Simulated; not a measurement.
**GaCuSe2: biaxial strain +1.50 %, plane normal [001], relaxed out of plane**

The parent structure is GaCuSe2 in the chalcopyrite structure (space group I-42d, No. 122; a = 5.672 Å, c = 11.263 Å). Axes: x, y, z lie along a, b, c of the conventional cell.

Perturbation: biaxial strain +1.50 %, plane normal [001], relaxed out of plane (Cartesian); in-plane vectors clamped, the third vector and the atoms free.

Method: PBE, PAW, cutoff 420 eV, no spin-orbit coupling. Γ-centred 8×8×8 mesh, Fermi–Dirac width 0.05 eV.

```csv
quantity,base,changed,shift
volume per atom,22.64 Å³,22.93 Å³,+0.282 Å³
space group,I-42d (No. 122),I-42d (No. 122),–
energy relative to the base (free energy F),0 meV/atom,+2.4 meV/atom,+2.4 meV/atom
"pressure (mean of the normal stresses, compression positive)",0.0 GPa,-0.7 GPa,-0.7 GPa
band gap (uncertain: the Fermi level lies in a band; the changed cell),zero,0.07 eV,–
out-of-plane strain,–,-1.72 %,–
mean in-plane stress (compression positive),–,-1.1 GPa,–
```

Whether these cells are dynamically stable was not tested. All final runs are without spin polarisation. The zero or small gap is a failure of PBE: real GaCuSe2 is a semiconductor with a clear gap.
